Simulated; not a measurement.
Base system: NbC in the rock salt structure (space group Fm-3m, No. 225; a = 4.4819 Å).

All numbers come from r2SCAN (plane waves to 500 eV, PAW, scalar-relativistic without spin-orbit coupling).

Before the change:

The shortest interatomic distance is 2.241 Å.

One thing is altered: cell and atoms relaxed at a pressure of 60 GPa.

Problem. Predict the new shortest interatomic distance.

Solution. The shortest interatomic distance falls by 0.105 Å to 2.136 Å.

Load acts through the strain it causes; cell and atoms are relaxed under it. Whether these cells are dynamically stable was not tested. Competing high-pressure phases were not computed. All final runs are without spin polarisation. An odd electron count without spin: NbC.

The program is an electronic-structure code.
